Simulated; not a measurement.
Start from Ti₃AlC in the anti-perovskite structure (space group Pm-3m, No. 221; a = 4.1407 Å; a cell from a computed database, its experimental status unchecked).

Structures relaxed with the program, PBEsol, PAW, cutoff 420 eV, without spin-orbit coupling.

Base:

Simulated powder pattern, Cu Kα1, λ = 1.54056 Å (kinematic, ideal powder, no thermal factors, no anomalous dispersion; the 10 strongest lines at most, above 2 %, up to 2θ = 90°):

| 2θ (°) | I/Imax (%) | hkl |
|---|---|---|
| 21.44 | 14 | (100) |
| 37.59 | 100 | (111) |
| 43.68 | 60 | (200) |
| 49.16 | 4.3 | (210) |
| 63.49 | 35 | (220) |
| 76.19 | 32 | (311) |
| 80.24 | 11 | (222) |

It is then changed as follows: cell and atoms relaxed at a pressure of 7.5 GPa.

After the change:

Simulated powder pattern, Cu Kα1, λ = 1.54056 Å (kinematic, ideal powder, no thermal factors, no anomalous dispersion; the 10 strongest lines at most, above 2 %, up to 2θ = 90°):

```
2θ (°)  I/Imax (%)    hkl
------  ----------  -----
21.75           14  (100)
38.15          100  (111)
44.34           60  (200)
49.91          4.2  (210)
64.50           35  (220)
77.47           32  (311)
81.62           11  (222)
```

The indices refer to the base's conventional cell; one index is shown for lines that coincide.

Load acts through the strain it causes; cell and atoms are relaxed under it. No phonon test of stability was made. No other phases were tried under pressure. All final runs are without spin polarisation. An odd electron count without spin: Ti3AlC.
